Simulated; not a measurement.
For Hg (R-3m, No. 166, 1 atom in the primitive cell; a and c are those of the hexagonal cell with 3 atoms), PBE (PAW) gives:

| Property | Result |
|---|---|
| equilibrium lattice constant a | 4.183 Å |
| c axis length | 5.862 Å |
| cohesive energy | 0.17 eV/atom |

Task: What does HSE06 (plane waves, PAW) give for the same quantities?

Result: 
- lattice constant a: 3.676 Å (drops by 12 %)
- lattice parameter c: 6.783 Å (rises by 16 %)
- cohesive energy: 0.19 eV/atom (slightly higher)

Changes are worked out from the printed values.

Unless a cell is named, each level is at its own relaxed cell (PBE 29.61, HSE06 26.46 Å³/atom).

Levels without +SOC leave out spin–orbit coupling, which shifts energies and cells of such heavy elements.

Caveats: the relaxation could not lower the start's symmetry, so the cell can be a saddle point above a distorted one (PBE, HSE06). The program's density-functional and Hartree–Fock values are scalar-relativistic unless marked +SOC, with PAW data made under PBE.
